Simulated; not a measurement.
A run: BN with a change (B → As); PBEsol-D3(BJ), without spin-orbit coupling.

Input:

Input:
```yaml
crystal:
  lattice:
    - [3.7280482013, 0, 0]
    - [-1.8640241006, 3.2285844488, 0]
    - [0, 0, 4.5566733645]
  atoms:
    - { symbol: As, position: [0.3333333333, 0.6666666667, 0.25] }
    - { symbol: As, position: [0.6666666667, 0.3333333333, 0.75] }
    - { symbol: N, position: [0.3333333333, 0.6666666667, 0.75] }
    - { symbol: N, position: [0.6666666667, 0.3333333333, 0.25] }
basis: { ecutwfc: 420, ecutrho_ratio: 4, xc_grid: 2, fft_grid_basis: typed }
kpoints: { mp_grid: { grid: [14, 14, 10] } }
hamiltonian:
  xc: pbesol
  dispersion: d3bj
  pseudopotentials: { kind: paw }
scf: { occupations: { method: fermi_dirac, width: 0.05 }, convergence: { dr2_threshold: 0.0000000004 } }
output: { forces: true, stress: true }
checkpoint: { write: state.ck, write_every: 1000 }
```

Output (explanatory and most iteration lines left out):

```
Pseudopotential: As, paw, valence charge 15
Pseudopotential: N, paw, valence charge 5
Crystal: 4 atoms, lattice volume = 54.846 Å³
Basis set: ecut = 420 eV, 1095 PW (Γ), exchange–correlation on 50×50×64 points (8 copies of the dense FFT grid, shifted against one another)
Bands: 24, of which v1, the nominal top of the filled ones, is band 20 counted from 1 (19 counted from 0)
Symmetry: 24 space group operations
Space group: P63/mmc (ITA 194), of the structure as read, at distance tolerance 3.8e-5 Å
k-points: 144 of 1960
Functional: x = pbesol(κ = 0.804, μ = 0.12345679012345678), c = pbesol(β = 0.046)
SCF iter   1: F=—  HF=-10380.177669 eV  |F-HF|=—  |Δ(HF+E_count)|=         —  Δρ=6.26e-3  dr2=1.95e-2  ethr=1.77e-3  ⟨swp⟩=5.4  Hψ=14378  notcnv=0
SCF iter   2: F=—  HF=-10380.174415 eV  |F-HF|=—  |Δ(HF+E_count)|=   3.25e-3  Δρ=2.01e-3  dr2=2.64e-3  ethr=4.87e-5  ⟨swp⟩=2.0  Hψ=5499  notcnv=0
SCF 1 converged in 8 iterations: F = -10380.174832 eV  dr2 = 3.09e-10
SCF converged after 8 iterations
Free energy (F): -10380.174832 eV
Internal energy: -10380.171234 eV  (E = F + TS)
E sigma→0 (E₀):  -10380.173033 eV
Entropy (-TS):   -0.003598 eV (-0.900 meV/atom)
Fermi energy:    11.650429 eV
--- Forces (eV/Å), atoms counted from 1 ---
  atom   1  As    -0.00000000     0.00000000     0.00000000
  atom   2  As     0.00000000    -0.00000000    -0.00000000
  atom   3  N      0.00000000     0.00000000     0.00000000
  atom   4  N     -0.00000000     0.00000000    -0.00000000
--- Stress (GPa, compression-positive) ---
       -0.003329      -0.000000      -0.000000
       -0.000000      -0.003329      -0.000000
       -0.000000      -0.000000      -0.000152
  P = ⅓ Tr σ = -0.0023 GPa (-0.023 kbar)
```

Swap products start from the parent's structure and symmetry; they can be hypothetical, and stability was not tested.
